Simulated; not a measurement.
Start from K₂Sn₂O₃ (space group R-3m, No. 166; a = 6.0216 Å, c = 14.0887 Å (hexagonal axes)).

The change: an isotropic linear strain of −2.47 %, atoms relaxed at fixed cell.

Levels (PAW): PBEsol (420 eV, scalar-relativistic without spin-orbit coupling); r2SCAN (500 eV, spin-orbit coupling left out); HSE06 (420 eV, without spin-orbit coupling).

One geometry, relaxed with PBEsol, under each level:

| level | band gap | lowest conduction level above the VBM at special points | pressure |
|---|---|---|---|
| PBEsol | 0.73 eV | Γ 0.73 eV; S₂ 1.48 eV; S₀ 1.48 eV; H₂ 1.58 eV | 28.1 kbar |
| r2SCAN | 1.06 eV | Γ 1.06 eV; S₂ 1.81 eV; S₀ 1.81 eV; H₂ 1.91 eV | 30.2 kbar |
| HSE06 | [?] | [?] | – |

Q: Give the withheld HSE06 results.

A: 
- HSE06, band gap: 1.42 eV
- HSE06, lowest conduction level above the VBM at special points: Γ 1.42 eV; S₂ 2.13 eV; S₀ 2.13 eV

Single points use the geometry relaxed with PBEsol. Their cutoffs differ, which shifts pressures a little. Stability against distortions was not tested.
